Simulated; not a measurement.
Output of an unnamed-code run (abridged):

```
WARN the atoms were moved onto the symmetric positions of the space group found under crystal.symmetry.tolerance 1.0e-5 (fractional …
WARN basis.ecutwfc = 420 eV, the default
WARN dft: RAYON_NUM_THREADS=1 ignored (pool sized by the plan → 1); use --threads N
Pseudopotentials: kind: paw
Pseudopotential: Al, paw, valence charge 3
Pseudopotential: Zn, paw, valence charge 12
Pseudopotential: O, paw, valence charge 6
Crystal: 14 atoms, lattice volume = 125.924 Å³
Basis set: ecut = 420 eV, 2445 PW (Γ), exchange–correlation on 80×80×80 points (8 copies of the dense FFT grid, shifted against one another)
Bands: 56, of which v1, the nominal top of the filled ones, is band 42 counted from 1 (41 counted from 0)
Symmetry: 48 space group operations
Space group: Fd-3m (ITA 227), of the structure as read, at distance tolerance 5.0e-5 Å
k-points: 20 of 343
Initial density: superposition of atomic densities (chi_scale 0.1, normalization cell, long waves kept (reshape's long-wave potential 0.22 eV rms))
Initial wavefunctions: pseudopotential atomic-orbital guess
Eigensolver: davidson
Functional: x = pbe(κ = 0.804, μ = 0.2195149727645171), c = pbe(β = 0.06672455060314922)
SCF iter   1: F=—  HF=-13348.998124 eV  |F-HF|=—  |Δ(HF+E_count)|=         —  Δρ=1.38e-1  dr2=1.72e1  ethr=3.10e-3  ⟨swp⟩=7.2  Hψ=5027  notcnv=0  defer=21
all-band conjugate gradients solve this SCF's bands
preconditioner: auto → Resta (q_TF=auto, 2.550 Å⁻¹)
SCF iter   2: F=—  HF=-13344.166333 eV  |F-HF|=—  |Δ(HF+E_count)|=    4.83e0  Δρ=3.83e-2  dr2=1.29e0  ethr=3.10e-3  ⟨swp⟩=3.1  Hψ=2392  notcnv=0  defer=151
SCF iter   3: F=—  HF=-13343.684236 eV  |F-HF|=—  |Δ(HF+E_count)|=   4.82e-1  Δρ=2.22e-2  dr2=4.56e-1  ethr=1.54e-3  ⟨swp⟩=2.0  Hψ=2067  notcnv=0  defer=158
SCF iter   4: F=—  HF=-13343.681079 eV  |F-HF|=—  |Δ(HF+E_count)|=   3.16e-3  Δρ=1.14e-2  dr2=7.68e-2  ethr=5.43e-4  ⟨swp⟩=2.8  Hψ=2090  notcnv=0  defer=162
SCF iter   5: F=—  HF=-13343.694454 eV  |F-HF|=—  |Δ(HF+E_count)|=   1.34e-2  Δρ=3.54e-3  dr2=6.68e-3  ethr=9.14e-5  ⟨swp⟩=2.3  Hψ=1836  notcnv=0  defer=162
SCF iter   6: F=—  HF=-13343.697058 eV  |F-HF|=—  |Δ(HF+E_count)|=   2.60e-3  Δρ=6.61e-4  dr2=3.12e-4  ethr=7.96e-6  ⟨swp⟩=2.1  Hψ=1758  notcnv=0  defer=162
SCF iter   7: F=—  HF=-13343.697313 eV  |F-HF|=—  |Δ(HF+E_count)|=   2.55e-4  Δρ=1.20e-4  dr2=1.60e-5  ethr=3.72e-7  ⟨swp⟩=2.0  Hψ=1585  notcnv=0  defer=162
SCF iter   8: F=—  HF=-13343.697565 eV  |F-HF|=—  |Δ(HF+E_count)|=   2.52e-4  Δρ=1.98e-5  dr2=4.71e-7  ethr=1.90e-8  ⟨swp⟩=2.0  Hψ=1668  notcnv=0  defer=162
SCF iter   9: F=-13343.697565 eV  HF=-13343.697565 eV  |F-HF|=1.97e-9  |Δ(HF+E_count)|=   4.84e-7  Δρ=3.57e-6  dr2=1.36e-8  ethr=1.19e-10  ⟨swp⟩=15.0  Hψ=7396  notcnv=0
SCF 1 converged in 9 iterations: F = -13343.697565 eV  dr2 = 1.36e-8
SCF converged after 9 iterations
Free energy (F): -13343.697565 eV
Harris-Foulkes:  -13343.697565 eV  (|F-HF|=1.97e-9)
Internal energy: -13343.697565 eV  (E = F + TS)
E sigma→0 (E₀):  -13343.697565 eV
Fermi energy:    10.424551 eV
--- Per-component energies (eV) ---
  E_band       = 185.456483
  E_kinetic    = 1787.685937
  E_local      = -6469.824656  (includes V_loc(G=0)·N_el)
  E_nonlocal   = 2110.599358
  E_hartree    = 2472.504698
  E_xc         = -895.076278
  E_vxc        = -969.669126  (∫ρ·V_xc dr)
  E_paw        = -6987.765265  (= ΣΔE_a)
  E_vpaw       = -1218.352085  (= ΣTr[D̂ρ^β])
  E_aug_tail   = 0.005604  (compensation charges beyond the density's cutoff)
  E_ewald      = -5361.826963
  E_smearing   = -0.000000  (= −TS)
  E_closure    = 0.000000  (closes the sum)
  Σ components = -13343.697565   (vs F -13343.697565, Δ=0.00e0)
--- Forces (eV/Å), atoms counted from 1 ---
  atom   1  Al     0.00000000     0.00000000     0.00000000
  atom   2  Al     0.00000000     0.00000000    -0.00000000
  atom   3  Al     0.00000000     0.00000000    -0.00000000
  atom   4  Al     0.00000000    -0.00000000    -0.00000000
  atom   5  Zn    -0.00000000    -0.00000000    -0.00000000
  atom   6  Zn     0.00000000     0.00000000    -0.00000000
  atom   7  O      0.11784589    -0.11784589     0.11784589
  atom   8  O      0.11784589    -0.11784589    -0.11784589
  atom   9  O      0.11784589     0.11784589    -0.11784589
  atom  10  O     -0.11784589     0.11784589    -0.11784589
  atom  11  O     -0.11784589    -0.11784589    -0.11784589
  atom  12  O      0.11784589     0.11784589     0.11784589
  atom  13  O     -0.11784589     0.11784589     0.11784589
  atom  14  O     -0.11784589    -0.11784589     0.11784589
  max |Σ_I F_I| component: 4.16e-17 eV/Å
--- Stress (GPa, compression-positive) ---
       18.058959       0.000000      -0.000000
        0.000000      18.058959      -0.000000
       -0.000000       0.000000      18.058959
  P = ⅓ Tr σ = 18.0590 GPa (180.590 kbar)
  The stress holds the Pulay correction. Without it, at fixed plane waves, as pw.x and ABINIT print it: P = 17.5608 GPa
--- Band table (eV; the first three rows and the last of 20) ---
  k-point 0: bands = ["-11.2873", "-9.6749", "-9.0511", "-9.0511", "-9.0511", "-8.6625", "-8.6625", "-8.6625", "1.1463", "1.7459", "1.7459", "1.7459", "1.9251", "2.1509", "2.1509", "3.6760", "3.6760", "3.6760", "3.6841", "3.6841", "3.6841", [...]
  k-point 1: bands = ["-11.2248", "-9.7248", "-9.1183", "-9.0360", "-9.0360", "-8.6844", "-8.6844", "-8.6504", "1.2598", "1.8045", "1.8144", "1.8144", "2.0269", "2.2538", "2.2538", "3.6449", "3.6449", "3.6773", "3.7091", "3.7091", "3.8235", [...]
  k-point 2: bands = ["-11.0524", "-9.8971", "-9.2169", "-8.9927", "-8.9927", "-8.7429", "-8.7429", "-8.6457", "1.5381", "1.9433", "1.9810", "1.9810", "2.2873", "2.5295", "2.5295", "3.6135", "3.6135", "3.7191", "3.7326", "3.7326", "4.0748", [...]
  k-point 19: bands = ["-10.5219", "-10.3215", "-9.4016", "-9.2269", "-8.8765", "-8.7679", "-8.6879", "-8.6799", "2.0718", "2.1150", "2.4670", "2.6520", "2.8857", "2.9938", "3.1023", "3.2947", "3.3385", "3.6400", "3.9084", "3.9460", "4.0105", [...]
```

The structure:

```xyz
14
Lattice="0.0000 3.9783 3.9783 3.9783 0.0000 3.9783 3.9783 3.9783 0.0000" Properties=species:S:1:pos:R:3 pbc="T T T"
Al     2.9837     4.9728     2.9837
Al     4.9728     2.9837     2.9837
Al     2.9837     2.9837     4.9728
Al     4.9728     4.9728     4.9728
Zn     0.0000     0.0000     0.0000
Zn     1.9891     1.9891     1.9891
O      4.8614     3.0951     4.8614
O      6.8506     5.0842     5.0842
O      4.8614     4.8614     3.0951
O      5.0842     6.8506     5.0842
O      3.0951     3.0951     3.0951
O      6.8506     6.8506     6.8506
O      3.0951     4.8614     4.8614
O      5.0842     5.0842     6.8506
```

Problem. Write an input that gives this output.

Solution. Other spellings and defaults could give the same log, and not every line can be read from it. The input that was run (DFT, PBE, plane waves, PAW files):

Unnamed-code input:
```yaml
crystal:
  lattice:
    - [0.000000, 3.978258, 3.978258]
    - [3.978258, 0.000000, 3.978258]
    - [3.978258, 3.978258, 0.000000]
  atoms:
    - { symbol: Al, position_ang: [2.983693, 4.972822, 2.983693] }
    - { symbol: Al, position_ang: [4.972822, 2.983693, 2.983693] }
    - { symbol: Al, position_ang: [2.983693, 2.983693, 4.972822] }
    - { symbol: Al, position_ang: [4.972822, 4.972822, 4.972822] }
    - { symbol: Zn, position_ang: [0.000000, 0.000000, 0.000000] }
    - { symbol: Zn, position_ang: [1.989129, 1.989129, 1.989129] }
    - { symbol: O, position_ang: [4.861431, 3.095085, 4.861431] }
    - { symbol: O, position_ang: [6.850560, 5.084214, 5.084214] }
    - { symbol: O, position_ang: [4.861431, 4.861431, 3.095085] }
    - { symbol: O, position_ang: [5.084214, 6.850560, 5.084214] }
    - { symbol: O, position_ang: [3.095085, 3.095085, 3.095085] }
    - { symbol: O, position_ang: [6.850560, 6.850560, 6.850560] }
    - { symbol: O, position_ang: [3.095085, 4.861431, 4.861431] }
    - { symbol: O, position_ang: [5.084214, 5.084214, 6.850560] }
kpoints:
  mp_grid:
    grid: [7, 7, 7]
hamiltonian:
  xc: pbe
  pseudopotentials:
    paw: { folder: ./paw }
    kind: paw
scf:
  occupations:
    method: gaussian
    width: 0.02 eV
output:
  forces: true
  eigenvalues: true
  stress: true
```

The starting cell has typed, rounded lattice constants, without a prior relaxation at this level. Its lattice was rescaled by a random factor within 2.5 % of one. With a pressure of about 18 GPa the cell is away from its equilibrium volume at this level. The unnamed code's pressure includes its estimate of the finite-basis (Pulay) stress.

The unnamed code is a quantum-chemistry and plane-wave program.
